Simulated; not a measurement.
For MoS2 in the 2Ha stacking (Mo directly above Mo in the next layer, as in NbS2, unlike molybdenite's usual 2H stacking with Mo above S; P6₃/mmc, No. 194, 6 atoms in the cell; start mp-1018809), PBEsol (plane waves, PAW) gives:

lattice constant a: 3.143 Å
lattice parameter c: 13.041 Å

**Question.** What does r²SCAN-D4 (plane waves, PAW) give for the same quantities?

**Answer.** 
- lattice constant a: 3.177 Å (rises by 1.1 %)
- lattice parameter c: 12.582 Å (shrinks by 3.5 %)

Changes are worked out from the printed values.

Unless a cell is named, each level is at its own relaxed cell (PBEsol 18.59, r²SCAN-D4 18.33 Å³/atom).

The crystal itself was run without spin with PBEsol, r²SCAN-D4; a magnetic state was not tried in these runs.

Caveats: the relaxation could not lower the start's symmetry, so the cell can be a saddle point above a distorted one (PBEsol, r²SCAN-D4). The program's density-functional and Hartree–Fock values are scalar-relativistic unless marked +SOC, with PAW data made under PBE.

A start named mp-… is a Materials Project structure, which need not be a measured phase.
